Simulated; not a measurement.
ZnO (P6_3mc), r2SCAN with spin-orbit coupling, rigid bands. Band gap 1.22 eV, N_c = 2.24e18 cm⁻³ and N_v = 7.69e19 cm⁻³ at 300 K, conductivity masses along y (a = (3.23, 0.00, 0.00) Å; b = (-1.61, 2.80, 0.00) Å; c = (0.00, 0.00, 5.21) Å) of 0.207 mₑ (electrons) and 1.81 mₑ (holes). Take k_BT = 0.02585 eV.

Q: What built-in voltage has an abrupt junction with N_A = 1e16 and N_D = 1e17 cm⁻³, all dopants ionised?

A: V_bi = E_g/e − (k_BT/e) ln(N_c N_v/(N_A N_D)) = 1.22 − 0.02585 × 12.06 = 0.91 V, for the computed gap.

Q: A film of it is 8 nm thick, with its normal along the direction named. Estimate the confinement energies in an infinite well.

A: ħ²π²/(2m t²) = 0.376 eV·nm²/(m/mₑ × t²) gives 28.4 meV for electrons and 3.25 meV for holes, so the gap would widen to about 1.25 eV. Finite barriers and nonparabolic bands lower this, and with several valleys or bands the heaviest mass along the normal sets the lowest level, not this average.

Q: Find the intrinsic carrier density and the intrinsic Fermi level.

A: n_i = √(N_c N_v) exp(−E_g/2k_BT) = 1.31e19 × exp(−23.60) = 7.4e8 cm⁻³. The level lies (k_BT/2) ln(N_v/N_c) = 46 meV from mid-gap (positive towards the conduction band). Each 0.1 eV added to the gap lowers n_i by a factor of 6.9.

Rigid bands with the computed gap; masses take one relaxation time for all states. Geometry: cell and atoms relaxed with PBEsol.
